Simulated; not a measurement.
Unnamed-code run on a (001) slab of BP (cut from a parent of space group no. 216; 12 atoms in the cell): self-consistent single point.

Method: PBE, PAW files (plane waves; the unnamed code).

```yaml
crystal:
  lattice:
    - [3.20471, 0.00000, 0.00000]
    - [-3.20471, 3.20471, 0.00000]
    - [0.00000, 0.00000, 26.46330]
  atoms:
    - { symbol: B, position: [0.96888, 0.97690, 0.38976] }
    - { symbol: B, position: [0.96168, 0.48924, 0.30797] }
    - { symbol: B, position: [0.04169, 0.01071, 0.56397] }
    - { symbol: B, position: [0.02020, 0.48454, 0.47249] }
    - { symbol: B, position: [0.03038, 0.01745, 0.73669] }
    - { symbol: B, position: [0.01091, 0.51392, 0.64921] }
    - { symbol: P, position: [0.43661, 0.48168, 0.35266] }
    - { symbol: P, position: [0.50139, 0.99766, 0.26334] }
    - { symbol: P, position: [0.55056, 0.53549, 0.52321] }
    - { symbol: P, position: [0.44522, 0.98776, 0.43781] }
    - { symbol: P, position: [0.51177, 0.51292, 0.69679] }
    - { symbol: P, position: [0.52072, 0.99171, 0.60610] }
```

Reference input (self-consistent single point, DFT, PBE, plane waves, PAW files): basis.ecutwfc = 420 eV; kpoints.mp_grid.grid = 12 8 1; hamiltonian.xc = pbe; hamiltonian.pseudopotentials = {kind: paw} (the program's default PAW files); scf.occupations.method = fermi_dirac; scf.occupations.width = 0.1 eV. This run's input differs from it in these lines:

Unnamed-code input:
```diff
@@ -19,3 +19,3 @@
 basis:
-  ecutwfc: 420.0
+  ecutwfc: 380.0
 kpoints:
```

Output (repeated stretches shortened):

```
SCF iter   1: F=—  HF=-5472.518187 eV  |F-HF|=—  |Δ(HF+E_count)|=         —  Δρ=6.20e-2  dr2=1.72e1  ethr=3.10e-3  ⟨swp⟩=9.8  Hψ=12066  notcnv=0  defer=53
all-band conjugate gradients solve this SCF's bands
preconditioner: auto → LDOS
SCF iter   2: F=—  HF=-5471.987494 eV  |F-HF|=—  |Δ(HF+E_count)|=   5.31e-1  Δρ=4.64e-2  dr2=3.98e1  ethr=3.10e-3  ⟨swp⟩=5.0  Hψ=6077  notcnv=0  defer=106  recentre
   [... lines left out ...]
SCF iter   9: F=—  HF=-5468.714053 eV  |F-HF|=—  |Δ(HF+E_count)|=   1.86e-5  Δρ=2.73e-5  dr2=4.84e-6  ethr=1.56e-7  ⟨swp⟩=2.4  Hψ=2856  notcnv=0  defer=141
SCF iter  10: F=—  HF=-5468.714053 eV  |F-HF|=—  |Δ(HF+E_count)|=   7.39e-7  Δρ=9.86e-6  dr2=4.84e-7  ethr=1.01e-8  ⟨swp⟩=2.1  Hψ=2758  notcnv=0  defer=141
SCF iter  11: F=—  HF=-5468.714054 eV  |F-HF|=—  |Δ(HF+E_count)|=   2.13e-7  Δρ=4.57e-6  dr2=2.44e-7  ethr=2.08e-10  ⟨swp⟩=18.0  Hψ=12788  notcnv=0
SCF iter  12: F=-5468.714054 eV  HF=-5468.714054 eV  |F-HF|=9.07e-9  |Δ(HF+E_count)|=   3.14e-9  Δρ=1.66e-6  dr2=2.63e-8  ethr=2.08e-10  ⟨swp⟩=3.6  Hψ=7370  notcnv=0
SCF 1 converged in 12 iterations: F = -5468.714054 eV  dr2 = 2.63e-8
Free energy (F): -5468.714054 eV
Internal energy: -5468.594453 eV  (E = F + TS)
E sigma→0 (E₀):  -5468.654253 eV
Entropy (-TS):   -0.119600 eV (-9.967 meV/atom)
Fermi energy:    1.931613 eV
--- Forces (eV/Å), atoms counted from 1 ---
  atom   1  B     -0.89293838     0.56052521     2.26176002
  atom   2  B     -0.20455350     0.17787213    -0.29379993
  atom   3  B     -0.31295712     1.14172055     0.21131224
  atom   4  B     -0.81754338     0.97477129     3.59043815
  atom   5  B     -0.05599621    -0.24552918    -1.22677044
  atom   6  B      0.41857250    -0.96744128     0.83990415
  atom   7  P      0.86921292    -0.18758474    -2.10720743
  atom   8  P     -0.34683040    -0.28947072     0.64985426
  atom   9  P      0.31423438    -2.23236889    -2.25352498
   [... lines left out ...]
  atom  12  P     -0.40754863     1.23300343     0.97400549
--- Stress (GPa, compression-positive) ---
       -3.732725       0.077536       0.561106
        0.077536       2.721851      -0.121464
        0.561106      -0.121464      -0.969961
  P = ⅓ Tr σ = -0.6603 GPa (-6.603 kbar)
  The stress holds the Pulay correction. Without it, at fixed plane waves, as pw.x and ABINIT print it: P = -0.8117 GPa
```

The run converged in 12 iterations. Against the reference run the free energy rises by 1.8 meV/atom and the largest force moves little (3.810 to 3.809 eV/Å).

The starting cell comes from a database of computed structures (which also holds hypothetical and non-ambient phases and stackings), without a prior relaxation at this level. The slab is cut from that crystal, and its faces are unrelaxed. Its atoms were displaced at random. Spin polarisation is off, though cut faces can carry moments; the slab shows no gap. The two faces of this cut differ, and no dipole correction was used. Forces in this geometry exceed 1 eV/Å. The cutoff lies below the one recommended for these files.

Cost on one core of a shared machine: roughly 60 s.
